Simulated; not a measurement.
The parent structure is IrO$_{2}$ in the rutile structure (space group P4_2/mnm, No. 136).

```
CELL_PARAMETERS angstrom
      4.48763     0.00000     0.00000
      0.00000     4.48763     0.00000
      0.00000     0.00000     3.16169
ATOMIC_POSITIONS crystal
  Ir 0.00000 0.00000 0.00000
  Ir 0.50000 0.50000 0.50000
  O  0.30859 0.30859 0.00000
  O  0.80859 0.19141 0.50000
  O  0.19141 0.80859 0.50000
  O  0.69141 0.69141 0.00000
```

Cartesian axes are those of the cell as printed.

Method: DFT with r2SCAN, PAW potentials and a 500 eV plane-wave cutoff, scalar-relativistic without spin-orbit coupling, earlier PAW set.

Base values:

| Item | Result |
|---|---|
| Band gap | zero |
| Volume per atom | 10.61 Å³ |

The change: uniaxial stress, 8 GPa compression along z, with the cell and atoms free to relax against it.

Task: Predict the new band gap.

Result: The band gap stays zero.

Task: What does the calculation give for the volume per atom after the change?

Result: The volume per atom drops by 0.05 Å³ (10.61 Å³ → 10.56 Å³).

Task: Predict the new energy relative to the base.

Result: The energy goes up by 4.2 meV/atom.

Without a gap, meshes like the base's 11×11×15 leave anisotropic stresses uncertain by several tenths of a GPa, and small strain energies with them. Load acts through the strain it causes; cell and atoms are relaxed under it. Stability under load was not tested beyond the relaxation. No Hubbard U is applied, and correlation can decide whether such a compound is a metal. The final runs are not spin-polarised.
